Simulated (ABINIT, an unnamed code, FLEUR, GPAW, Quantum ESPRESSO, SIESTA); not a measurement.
# GaN (P6_3mc, 4 atoms in the cell) computed with different codes at matched settings

Self-consistent single point, at a second geometry (lattice scaled by 0.98). First geometry:

```xyz
4
Lattice="3.1972 0.0000 0.0000 -1.5986 2.7689 0.0000 0.0000 0.0000 5.2070" Properties=species:S:1:pos:R:3 pbc="T T T"
Ga     1.5986     0.9230     3.0784
Ga     0.0000     1.8459     0.4749
N      1.5986     0.9230     5.0445
N      0.0000     1.8459     2.4410
```

Shared settings, as the unnamed code writes them: kpoints.mp_grid.grid = 6 6 4; scf.occupations.method = fermi_dirac; scf.occupations.width = 0.0037 Ry. Potentials and cutoffs stand in the table.

```tsv
code	model	ΔF from the first geometry (meV/atom)	pressure (GPa)	largest force (eV/Å)	gap on the mesh (eV)	cutoff
FLEUR	PBE, all-electron FLAPW (FLEUR), scalar-relativistic valence	44.1	–	0.080	2.247	Kmax 4.7 1/bohr
Quantum ESPRESSO	PBE, GBRV 1.5 ultrasoft (PBE) pseudopotentials	43.5	16.74	0.074	2.278	50 Ry
SIESTA	GGA PBE, numerical atomic orbitals TZP, PseudoDojo PBE standard norm-conserving potentials (rewritten from UPF to PSML)	51.2	19.11	0.104	2.295	grid 350 Ry
ABINIT	PBE, PAW (JTH v2.0 PBE PAW)	44.2	17.22	0.076	2.247	707 eV
GPAW	PBE, GPAW PAW datasets PBE (gpaw-data 1.0.1)	80.3	–	0.096	–	950 eV
unnamed code	PBE, default PAW files	41.4	16.07	0.073	2.253	default
```

A dash marks a value that a program does not give, or that is left out as unsure.

No gap is tabulated for GPAW: it is not read from that output, or partly filled or unconverged empty levels leave it unsure.

Gaps are read on the mesh.

The spread over the programs that give each value: ΔF from the first geometry within 38.9 meV/atom; pressure within 3.04 GPa; largest force within 0.031 eV/Å; gap on the mesh within 0.048 eV.

SIESTA uses small atom-centred bases, whose incompleteness enters pressures, forces and empty levels differently from a plane-wave cutoff. FLEUR treats all electrons, but the usual bases taken here (sphere radii, linearisation, local orbitals, empty states) were not tested for convergence, so the values are no reference for the others. The unnamed code's pressure is given at a fixed set of plane waves, as the other plane-wave codes print theirs; with its correction for the finite basis it is 16.61 GPa (the shift of 0.54 GPa shows how far the cutoff is from converged). The pressure of GPAW is left out: its cutoff lies under the one at which its stress was checked. In the pressure, SIESTA (by 2.37) lies more than 1 GPa from the median of the plane-wave programs.

The starting cell comes from a database of published, mostly measured structures (it also holds non-ambient and calculated ones), without a prior relaxation at this level. For this run, on top of that: lattice scaled by 0.98.

Left out of this page: CP2K (unsound by tests on forces, stress, charge or solver warnings).

Keys are those of the unnamed code.
